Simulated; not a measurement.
The parent structure is PbF₂ in the fluorite structure (space group Fm-3m, No. 225; a = 6.001 Å). Axes: x, y, z lie along the cube axes.

Calculations: Kohn–Sham DFT with the PBE functional, run with PAW and 420 eV plane waves, scalar-relativistic without spin-orbit coupling.

For the base:

The valley order is X along ⟨100⟩ 4.42 eV; L along ⟨111⟩ 5.03 eV; a point along ⟨110⟩, about 0.6 Å⁻¹ from Γ 5.40 eV, the shortest interatomic distance comes out as 2.598 Å and the pressure is 0.00 GPa.

One thing is altered: biaxial strain +0.42 %, plane normal [111], relaxed out of plane (Cartesian); in-plane vectors clamped, the third vector and the atoms free.

### Question
What does the calculation give for the valley order, shortest interatomic distance and pressure after the change?

### Answer
The valley order (the lowest conduction-band minima on the path, energy above the VBM, named in the base's zone) becomes X along [001] 4.42 eV; L along [1-11] 5.02 eV; L along [111] 5.06 eV; a point along [01-1], about 0.6 Å⁻¹ from Γ 5.39 eV (base: X along ⟨100⟩ 4.42 eV; L along ⟨111⟩ 5.03 eV; a point along ⟨110⟩, about 0.6 Å⁻¹ from Γ 5.40 eV); the shortest interatomic distance falls by 0.0067 Å, from 2.598 Å to 2.592 Å; the pressure (mean of the normal stresses, compression positive) goes from zero to -0.24 GPa.

Spin-orbit coupling, missing from the scalar runs, can matter with Pb. The levels and masses belong to the bands next to the band gap. Whether these cells are dynamically stable was not tested.
